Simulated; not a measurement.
The starting structures come from a database of crystals and need not be the phases stable at ambient conditions.

Given:

```
CELL_PARAMETERS angstrom
      3.90445     0.00000     0.00000
     -1.95222     3.38135     0.00000
      0.00000     0.00000     6.45078
ATOMIC_POSITIONS crystal
  Si 0.66667 0.33333 0.87461
  Si 0.33333 0.66667 0.37461
  Ge 0.66667 0.33333 0.50039
  Ge 0.33333 0.66667 0.00039
```

Space group of this cell: P6_3mc, wurtzite. The cell is taken as given.

Level of theory: r2SCAN (plane waves, PAW).

The current runs along the normal of the first two printed vectors; no spin-orbit coupling. Scaled by the factor s: both lengths across the current (ions clamped). Meshes 12×12×6 and 12×12 across the current in all rows.

| s | mean pressure (GPa) | band gap (eV) |
|---|---|---|
| 0.98 | 3.8 | ? |
| 1.00 | 0.0 | 0.66 |
| 1.02 | -3.0 | 0.45 |

Q: Take the slope of the band gap against ln s from the two given rows, extrapolate to s = 0.98, and say what the run there gives.

A: Slope = (0.45 − 0.66) / ln 1.02 = -10.6 eV. The line gives 0.66 + (-10.6) × ln 0.98 = 0.87 eV. The run gives 0.68 eV, 0.19 eV under the line, 91 % of the predicted step.
